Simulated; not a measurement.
The reference is Be in the hcp (Mg type) structure (space group P6_3/mmc, No. 194).

Space group P6₃/mmc (No. 194); a = b = 2.2637 Å, c = 3.5639 Å, α = β = 90.00°, γ = 120.00°

```csv
atom,site,symmetry,x,y,z
Be,2d,-6m2,0.6667,0.3333,0.2500
```

Calculations: Kohn–Sham DFT with the r2SCAN functional, run with PAW and 500 eV plane waves, no SOC.

One change was made to it. Results:

| quantity | base | after |
|---|---|---|
| volume per atom | 7.91 Å³ | 57.10 Å³ |
| band gap | zero | zero |
| space group | P6_3/mmc (No. 194) | P6_3/mmc (No. 194) |

### Question
What was done to the base?
A) Be → Ca
B) Be → B
C) Be → Sr
D) Be → Cd

### Answer
C, Be → Sr. For comparison, the volume per atom in the other runs: Be → Cd gives 22.03 Å³; Be → B gives 9.34 Å³ (no longer close-packed: the cell relaxed into flat, widely spaced sheets, a = 1.71 Å, c = 7.42 Å); Be → Ca gives 43.41 Å³.

Swap products start from the parent's structure and symmetry; they can be hypothetical, and stability was not tested.
